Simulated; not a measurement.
Consider the following.

```
GeS
1.0
    3.42845     0.00000     0.00000
   -1.71423     2.96913     0.00000
    0.00000     0.00000    18.88316
Ge S
4 4
Direct
  0.33333   0.66667   0.64907
  0.66667   0.33333   0.14907
  0.66667   0.33333   0.35093
  0.33333   0.66667   0.85093
  0.33333   0.66667   0.07695
  0.66667   0.33333   0.57695
  0.66667   0.33333   0.92305
  0.33333   0.66667   0.42305
```

No spin polarisation.

Calculations: plane-wave PAW DFT at the PBEsol-D3(BJ) level (unnamed code 420 eV), no spin-orbit coupling, earlier PAW set. k-mesh 11×11×2 (Γ-centred); smearing 0.05 eV (Fermi–Dirac).

Problem. Predict the band gap and smallest direct gap.

Solution. 
```json
{
  "band_gap": "0.60 eV",
  "smallest_direct_gap": "1.63 eV"
}
```

Stability against distortions was not tested. The cell was made from GaS by this change: Ga → Ge; the result is a hypothetical phase, not in the database extracts checked. GeS changed shape or symmetry markedly on relaxing and may have left the parent's structure type.
